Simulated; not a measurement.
Cell and atoms of molten B50C10H20: The frame is taken from the liquid, at a set temperature of 3200 K (mean kinetic temperature of the stretch 2768 K), run with the CHGNet potential and a short-range wall. The volume is set by the preparation, not predicted. It is a model cell: composition and starting density were chosen by hand, and all elements were melted together. Levels lie close to the Fermi energy in this frame, and no moments were tried. The stretch lasted under a few ps.

```yaml
crystal:
  lattice:
    - [8.37268, 0.00000, 0.00000]
    - [0.00000, 8.37268, 0.00000]
    - [0.00000, 0.00000, 8.37268]
  atoms:
    - { symbol: B, position: [0.25857, 0.51547, 0.82457] }
    - { symbol: B, position: [0.07113, 0.43911, 0.46647] }
    - { symbol: B, position: [0.31197, 0.75025, 0.34837] }
    - { symbol: B, position: [0.14463, 0.58759, 0.34560] }
    - { symbol: B, position: [0.65027, 0.70659, 0.52108] }
    - { symbol: B, position: [0.24123, 0.91838, 0.22857] }
    - { symbol: B, position: [0.29150, 0.16762, 0.00351] }
    - { symbol: B, position: [0.09637, 0.90650, 0.49833] }
    - { symbol: B, position: [0.39381, 0.12760, 0.81398] }
    - { symbol: B, position: [0.65938, 0.42706, 0.95655] }
    - { symbol: B, position: [0.58243, 0.02712, 0.13175] }
    - { symbol: B, position: [0.29546, 0.56256, 0.20623] }
    - { symbol: B, position: [0.72035, 0.37495, 0.41122] }
    - { symbol: B, position: [0.67997, 0.94474, 0.83060] }
    - { symbol: B, position: [0.48750, 0.20418, 0.04938] }
    - { symbol: B, position: [0.74601, 0.80619, 0.69271] }
    - { symbol: B, position: [0.68803, 0.15985, 0.76857] }
    - { symbol: B, position: [0.13238, 0.73809, 0.71859] }
    - { symbol: B, position: [0.57027, 0.36076, 0.24469] }
    - { symbol: B, position: [0.84106, 0.24776, 0.89700] }
    - { symbol: B, position: [0.34282, 0.29441, 0.12152] }
    - { symbol: B, position: [0.76062, 0.51056, 0.80797] }
    - { symbol: B, position: [0.50115, 0.23142, 0.70234] }
    - { symbol: B, position: [0.51992, 0.56033, 0.55501] }
    - { symbol: B, position: [0.10214, 0.95716, 0.70227] }
    - { symbol: B, position: [0.14639, 0.19960, 0.72848] }
    - { symbol: B, position: [0.71677, 0.13114, 0.25219] }
    - { symbol: B, position: [0.00019, 0.07332, 0.81222] }
    - { symbol: B, position: [0.78499, 0.00135, 0.41538] }
    - { symbol: B, position: [0.43007, 0.46892, 0.97396] }
    - { symbol: B, position: [0.72833, 0.78210, 0.98738] }
    - { symbol: B, position: [0.32038, 0.69665, 0.77980] }
    - { symbol: B, position: [0.44847, 0.07427, 0.55136] }
    - { symbol: B, position: [0.46529, 0.98458, 0.97318] }
    - { symbol: B, position: [0.18412, 0.10456, 0.54880] }
    - { symbol: B, position: [0.98817, 0.38762, 0.05021] }
    - { symbol: B, position: [0.52106, 0.33575, 0.84723] }
    - { symbol: B, position: [0.19029, 0.36158, 0.97693] }
    - { symbol: B, position: [0.12665, 0.71623, 0.49610] }
    - { symbol: B, position: [0.14930, 0.31051, 0.17170] }
    - { symbol: B, position: [0.93097, 0.78145, 0.88045] }
    - { symbol: B, position: [0.09587, 0.79919, 0.33747] }
    - { symbol: B, position: [0.86279, 0.30762, 0.21585] }
    - { symbol: B, position: [0.91555, 0.06321, 0.28052] }
    - { symbol: B, position: [0.39047, 0.79737, 0.62836] }
    - { symbol: B, position: [0.06693, 0.14619, 0.25017] }
    - { symbol: B, position: [0.87048, 0.98156, 0.85748] }
    - { symbol: B, position: [0.01197, 0.29632, 0.82305] }
    - { symbol: B, position: [0.52684, 0.07510, 0.34472] }
    - { symbol: B, position: [0.94285, 0.70283, 0.37128] }
    - { symbol: C, position: [0.42183, 0.46121, 0.14693] }
    - { symbol: C, position: [0.56156, 0.83237, 0.08290] }
    - { symbol: C, position: [0.11814, 0.42015, 0.69890] }
    - { symbol: C, position: [0.81037, 0.68423, 0.82070] }
    - { symbol: C, position: [0.48382, 0.27471, 0.35706] }
    - { symbol: C, position: [0.89674, 0.37807, 0.38291] }
    - { symbol: C, position: [0.77509, 0.84064, 0.51560] }
    - { symbol: C, position: [0.68705, 0.48436, 0.54436] }
    - { symbol: C, position: [0.43664, 0.71932, 0.49073] }
    - { symbol: C, position: [0.25110, 0.99737, 0.03636] }
    - { symbol: H, position: [0.29438, 0.11886, 0.41256] }
    - { symbol: H, position: [0.70095, 0.54883, 0.06557] }
    - { symbol: H, position: [0.89928, 0.73986, 0.04759] }
    - { symbol: H, position: [0.63092, 0.44469, 0.15725] }
    - { symbol: H, position: [0.78604, 0.11203, 0.51824] }
    - { symbol: H, position: [0.34777, 0.70258, 0.92377] }
    - { symbol: H, position: [0.45867, 0.49915, 0.67347] }
    - { symbol: H, position: [0.17899, 0.63691, 0.12460] }
    - { symbol: H, position: [0.26169, 0.05490, 0.29545] }
    - { symbol: H, position: [0.01931, 0.03186, 0.96913] }
    - { symbol: H, position: [0.52062, 0.74648, 0.18595] }
    - { symbol: H, position: [0.07028, 0.14678, 0.42312] }
    - { symbol: H, position: [0.85292, 0.72199, 0.26220] }
    - { symbol: H, position: [0.52235, 0.29221, 0.47186] }
    - { symbol: H, position: [0.96191, 0.51026, 0.98120] }
    - { symbol: H, position: [0.45155, 0.96980, 0.65528] }
    - { symbol: H, position: [0.73505, 0.39152, 0.63048] }
    - { symbol: H, position: [0.35421, 0.23465, 0.32109] }
    - { symbol: H, position: [0.99708, 0.94756, 0.20091] }
    - { symbol: H, position: [0.20810, 0.36361, 0.47730] }
```

Method: PBE-D3(BJ), scalar-relativistic without spin-orbit coupling (plane waves to 420 eV, PAW). Sampling: one k-point at (1/4, 1/4, 1/4); Fermi-Dirac width 0.1 eV; no spin polarisation. One k-point is coarse where levels lie close to the Fermi energy, as here: forces can move by some tenths of an eV/Å on a denser mesh.

Problem. What static pressure (without the ions' kinetic part) does the frame have on this sampling and cutoff?

Solution. 3.60 GPa

Problem. What forces act on the atoms?

Solution. 
```csv
atom,Fx,Fy,Fz
B1,-2.02,-2.74,-1.31
B2,-0.74,-0.92,1.27
B3,-0.19,-1.69,-0.40
B4,1.13,0.77,-0.11
B5,0.07,0.94,-1.04
B6,-0.04,0.20,-2.39
B7,-1.70,-2.10,-3.65
B8,-0.01,2.16,2.91
B9,-1.60,-0.64,2.89
B10,0.98,1.05,0.11
B11,0.35,0.12,2.00
B12,-4.12,3.38,0.97
B13,2.18,1.11,-1.94
B14,-2.07,0.90,-0.62
B15,2.80,-3.69,-1.88
B16,0.29,0.76,0.57
B17,0.73,-0.01,1.91
B18,-0.40,1.91,-1.59
B19,-0.13,0.69,-1.52
B20,-1.77,0.33,-1.66
B21,-0.85,4.69,2.63
B22,0.47,0.77,0.42
B23,1.54,-1.97,-4.07
B24,-1.75,-0.60,1.12
B25,1.06,-0.65,-1.89
B26,2.60,-1.51,-1.38
B27,0.12,-1.34,-0.45
B28,5.50,7.00,0.24
B29,-1.15,0.77,2.25
B30,-1.20,-0.41,-3.33
B31,-0.43,0.68,-0.39
B32,0.65,0.65,2.11
B33,-0.23,0.49,-0.52
B34,-1.44,-1.35,-0.57
B35,0.36,-0.92,0.16
B36,-0.22,-1.41,-0.96
B37,-0.31,0.22,1.98
B38,-1.14,0.24,-1.06
B39,0.07,-3.94,4.81
B40,-1.31,-0.61,-0.45
B41,2.79,1.30,1.86
B42,3.39,3.95,-3.63
B43,1.39,-0.95,0.08
B44,-3.56,-1.64,-0.47
B45,-0.43,2.11,4.24
B46,3.35,2.73,-0.27
B47,-5.22,-3.82,2.53
B48,0.33,2.47,0.80
B49,1.65,0.70,1.07
B50,-2.95,-1.15,0.29
C51,1.75,0.94,0.76
C52,2.73,0.79,-0.34
C53,0.31,-1.50,1.23
C54,-4.44,-4.23,-3.52
C55,-2.39,-4.78,0.33
C56,2.45,0.01,0.37
C57,-0.22,-1.22,-1.62
C58,-2.23,2.46,-0.18
C59,3.31,-2.46,-4.70
C60,1.06,-2.46,2.56
H61,-0.25,-0.50,2.38
H62,-0.17,-1.24,-1.45
H63,0.06,1.00,0.27
H64,1.84,2.01,-1.12
H65,0.44,-0.09,0.45
H66,0.20,1.20,-0.01
H67,-0.31,-0.06,0.15
H68,1.48,-0.93,-0.42
H69,-0.28,-0.74,-0.51
H70,0.11,-0.19,-0.61
H71,-0.01,1.52,-1.68
H72,0.20,-0.07,0.21
H73,-0.11,-0.55,0.04
H74,-0.70,0.41,3.30
H75,0.00,0.34,0.94
H76,-0.33,-2.00,0.15
H77,0.08,0.62,1.11
H78,0.37,1.37,0.67
H79,-0.55,0.79,0.09
H80,-1.17,0.53,-0.47
```
(forces in eV/Å)
